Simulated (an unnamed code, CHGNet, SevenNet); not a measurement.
# ZrGe (Pnma, No. 62, 8 atoms in the cell; start mp-1025513): properties by level of theory

```csv
level (code),volume per atom (Å³/atom),enthalpy of formation (eV/atom)
CHGNet 0.3.0,19.04,(withheld)
SevenNet-l3i5,19.12,-0.811
r²SCAN (unnamed code),18.81,-0.880
r²SCAN-D4 (unnamed code),18.69,-0.896
```

Question: Some entries are withheld; supply them.

Answer: 
- CHGNet 0.3.0, enthalpy of formation (eV/atom): -0.963

Caveats: the relaxation could not lower the start's symmetry, so the cell can be a saddle point above a distorted one (CHGNet 0.3.0, SevenNet-l3i5, r²SCAN, r²SCAN-D4). The unnamed code's density-functional and Hartree–Fock values are scalar-relativistic unless marked +SOC, with PAW data made under PBE.

A start named mp-… is a Materials Project structure, which need not be a measured phase.

The unnamed code is an electronic-structure program.
